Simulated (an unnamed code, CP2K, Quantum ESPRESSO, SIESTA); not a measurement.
One structure in several programs: InCuS2 (P1, 8 atoms in the cell)

Self-consistent single point, at a second geometry (atoms moved at random). First geometry:

```
InCuS2
1.0
   -2.81182     2.81182     5.66711
    2.81182    -2.81182     5.66711
    2.81182     2.81182    -5.66711
In Cu S
2 2 4
Direct
  0.50000   0.50000   0.00000
  0.25000   0.75000   0.50000
  0.75000   0.25000   0.50000
  0.00000   0.00000   0.00000
  0.87500   0.90380   0.52880
  0.09620   0.62500   0.97120
  0.37500   0.34620   0.47120
  0.65380   0.12500   0.02880
```

Second geometry:
```
InCuS2
1.0
   -2.81182     2.81182     5.66711
    2.81182    -2.81182     5.66711
    2.81182     2.81182    -5.66711
In Cu S
2 2 4
Direct
  0.49143   0.50044   0.98940
  0.25289   0.74753   0.50053
  0.74324   0.25116   0.48650
  0.98880   0.00111   0.99425
  0.88120   0.90382   0.53430
  0.11019   0.62895   0.98930
  0.37300   0.34270   0.47843
  0.65924   0.12430   0.02729
```

Shared settings, as the unnamed code writes them: kpoints.mp_grid.grid = 4 4 4; scf.occupations.method = gaussian; scf.occupations.width = 0.136 eV. Potentials and cutoffs stand in the table.

| code | model | ΔF from the first geometry (meV/atom) | pressure (GPa) | largest force (eV/Å) | cutoff |
|---|---|---|---|---|---|
| CP2K | PBE, GPW, DZVP-MOLOPT-SR-GTH basis, GTH-PBE potentials (GTH_POTENTIALS) | 13.9 | -0.54 | 0.904 | grid 600 Ry |
| SIESTA | GGA PBE, numerical atomic orbitals DZP, PseudoDojo PBE standard norm-conserving potentials (rewritten from UPF to PSML) | 15.1 | -1.45 | 0.922 | grid 400 Ry |
| Quantum ESPRESSO | PBE, PSlibrary PAW (PBE) pseudopotentials | 13.8 | -1.66 | 0.894 | 50 Ry |
| unnamed code | PBE, default PAW files | 13.4 | -1.12 | 0.870 | 420 eV |

Size of the force on each atom (eV/Å): Sizes of forces hide their directions.

```csv
code,In1,In2,Cu3,Cu4,S5,S6,S7,S8
CP2K,0.904,0.408,0.237,0.325,0.248,0.667,0.891,0.475
SIESTA,0.909,0.418,0.274,0.366,0.262,0.744,0.922,0.472
Quantum ESPRESSO,0.881,0.396,0.204,0.289,0.223,0.681,0.894,0.437
unnamed code,0.870,0.390,0.203,0.287,0.228,0.649,0.869,0.447
```

On the unnamed code's run: spin polarisation is off.

The spread over the programs that give each value: ΔF from the first geometry within 1.7 meV/atom; pressure within 1.12 GPa; largest force within 0.052 eV/Å.

CP2K and SIESTA use small atom-centred bases, whose incompleteness enters pressures, forces and empty levels differently from a plane-wave cutoff. The unnamed code's pressure is given at a fixed set of plane waves, as the other plane-wave codes print theirs; with its correction for the finite basis it is -1.08 GPa. In the force vectors, SIESTA (by 0.081) lies more than 0.08 eV/Å from the median of the plane-wave programs.

The starting cell comes from a database of computed structures (which also holds hypothetical and non-ambient phases and stackings), without a prior relaxation at this level. Its lattice was rescaled by a random factor within 2.5 % of one. For this run, on top of that: atoms moved at random.

Keys are those of the unnamed code.
